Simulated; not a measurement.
Results of LDA (plane waves, PAW) for PbI2 (R-3m, No. 166).

Run with plane-wave cutoff 500 eV, 10×10×10 k mesh, gaussian smearing 0.02 eV, scalar-relativistic PAW data made under PBE.

Computed at the level's own relaxed cell.

Problem. Give the computed volume per atom, equilibrium lattice constant a, lattice parameter c and band gap.

Solution. 
volume per atom: 39.53 Å³/atom
equilibrium lattice constant a: 4.463 Å
lattice parameter c: 20.626 Å
band gap: 1.94 eV (on the SCF k mesh)

Note: the volume lies 6 % below that of the published cell.

Spin–orbit coupling is not included; with these elements it can move the gap by several tenths of an eV or more.

Computing time: roughly 3 core-minutes.
